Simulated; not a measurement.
## fluorite-type NiSi2 (1 1 1) on silicon (1 1 1) (film strained to the substrate, faces as cut)

A periodic stack without vacuum, fluorite-type NiSi2 (1 1 1) on silicon (1 1 1) (film strained to the substrate, faces as cut): substrate slab Si10, film Ni3Si6, surface cells [[0, -1], [1, -1]] and [[0, -1], [1, -1]], film strained by +0.5 and +0.5 %, faces Si/Si and Si/Si as cut (like faces can put a slab off its formula).

The start was prepared with a machine-learned potential, and the result is one local minimum, with the in-plane cell held and forces under 0.04 eV/Å; the film can end far from its bulk form.

These are PBE (plane waves to 420 eV, PAW) values and carry that method's errors. No spin–orbit coupling; the runs are not spin-polarised; PBE gaps are too small against experiment. Its k-point mesh 9×9×1, Fermi–Dirac width 0.05 eV.

- interface area = 13.0 Å²
- period = 25.59 Å
- gaps between the outermost planes at the two interfaces = 0.89 and 0.89 Å
- Si–Si contacts across the interfaces within 1.22 times the sum of covalent radii = 6, mean 2.41 Å
- Ni–Si contacts across the interfaces within 1.22 times the sum of covalent radii = 2, mean 2.36 Å
- hole barrier (PBE) = 0.49 eV
- electron barrier (PBE) = 0.12 eV

```
CELL_PARAMETERS angstrom
      3.86778     0.00006     0.04741
      1.93389     3.34971     0.00150
     -1.11108     0.64647    25.57054
ATOMIC_POSITIONS crystal
  Si 0.43681 0.20174 0.02431
  Si 0.57219 0.13519 0.11571
  Si 0.91399 0.46413 0.14631
  Si 0.93141 0.45492 0.23897
  Si 0.27302 0.78400 0.26975
  Si 0.29793 0.77144 0.36243
  Si 0.63954 0.10057 0.39323
  Si 0.65788 0.08986 0.48591
  Si 0.99972 0.41900 0.51648
  Si 0.13129 0.35763 0.60790
  Ni 0.90792 0.46861 0.69435
  Ni 0.28503 0.77901 0.81611
  Ni 0.66319 0.08915 0.93789
  Si 0.78359 0.03095 0.64279
  Si 0.26812 0.78836 0.72452
  Si 0.94859 0.44760 0.78347
  Si 0.62208 0.11038 0.84873
  Si 0.30303 0.76932 0.90768
  Si 0.78435 0.52831 0.98950
```
